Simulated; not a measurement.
A 55-atom cell of H interstitial in bcc Ta, charge 0, off equilibrium (a step of a relaxation). Method: PBE, PAW (plane waves to 420 eV). 4×4×4 shifted k-points, no spin polarisation. The relaxation began from host sites. No random moves were made, so the site's symmetry is held. Other starts of this defect can end lower.

```
55
Lattice="9.957 0.000 0.000 0.000 9.957 0.000 0.000 0.000 9.957" Properties=species:S:1:pos:R:3 pbc="T T T"
Ta    -0.027    -0.027     0.000
Ta     1.659     1.659     1.857
Ta    -0.008    -0.008     3.347
Ta     1.659     1.659     4.979
Ta    -0.008    -0.008     6.610
Ta     1.659     1.659     8.101
Ta    -0.027     3.346     0.000
Ta     1.659     4.985     1.661
Ta    -0.008     3.327     3.347
Ta     1.659     4.987     4.979
Ta    -0.008     3.327     6.610
Ta     1.659     4.985     8.296
Ta     0.000     6.638     0.000
Ta     1.659     8.291     1.661
Ta    -0.003     6.638     3.321
Ta     1.659     8.289     4.979
Ta    -0.003     6.638     6.636
Ta     1.659     8.291     8.296
Ta     3.346    -0.027     0.000
Ta     4.985     1.659     1.661
Ta     3.327    -0.008     3.347
Ta     4.987     1.659     4.979
Ta     3.327    -0.008     6.610
Ta     4.985     1.659     8.296
Ta     3.346     3.346     0.000
Ta     4.978     4.978     1.654
Ta     3.327     3.327     3.347
Ta     4.984     4.984     4.979
Ta     3.327     3.327     6.610
Ta     4.978     4.978     8.303
Ta     3.319     6.638     0.000
Ta     4.978     8.298     1.654
Ta     3.322     6.638     3.321
Ta     4.984     8.293     4.979
Ta     3.322     6.638     6.636
Ta     4.978     8.298     8.303
Ta     6.638     0.000     0.000
Ta     8.291     1.659     1.661
Ta     6.638    -0.003     3.321
Ta     8.289     1.659     4.979
Ta     6.638    -0.003     6.636
Ta     8.291     1.659     8.296
Ta     6.638     3.319     0.000
Ta     8.298     4.978     1.654
Ta     6.638     3.322     3.321
Ta     8.293     4.984     4.979
Ta     6.638     3.322     6.636
Ta     8.298     4.978     8.303
Ta     6.638     6.638     0.000
Ta     8.298     8.298     1.654
Ta     6.638     6.638     3.324
Ta     8.293     8.293     4.979
Ta     6.638     6.638     6.633
Ta     8.298     8.298     8.303
H      1.659     1.659     0.000
```

### Question
Which atoms (counted from 1) feel the largest forces, and how much energy is released by the end of this relaxation?

### Answer

```csv
atom,Fx,Fy,Fz,size (eV/Å)
Ta2,0.00,0.00,-0.41,0.41
Ta6,0.00,0.00,0.41,0.41
Ta7,0.19,-0.19,0.00,0.27
Ta1,0.19,0.19,0.00,0.27
Ta25,-0.19,-0.19,0.00,0.27
Ta19,-0.19,0.19,0.00,0.27
```
Relaxation lowers the energy by 0.040 eV.
